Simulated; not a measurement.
**Al2Cu, element substitutions**

The reference is Al₂Cu (space group I4/mcm, No. 140; a = 6.059 Å, c = 4.874 Å).

Each row replaces one element on all its sites; cell and atoms are relaxed.

All numbers come from an electronic-structure code, PBE, PAW, cutoff 420 eV, no spin-orbit coupling, earlier PAW set.

| case | volume per atom | c/a ratio |
|---|---|---|
| base | 14.91 Å³ | 0.804 |
| Al → Re | 13.91 Å³ | 0.781 |
| Cu → Cd | 20.22 Å³ | 0.868 |
| Cu → As | 18.66 Å³ | 1.354 |

Whether these cells are dynamically stable was not tested. As relaxed here, Re2Cu, Al2Cd and Al2As are hypothetical phases, not in the database extracts checked. The final runs are not spin-polarised. Al2As changed shape or symmetry markedly on relaxing and may have left the parent's structure type.
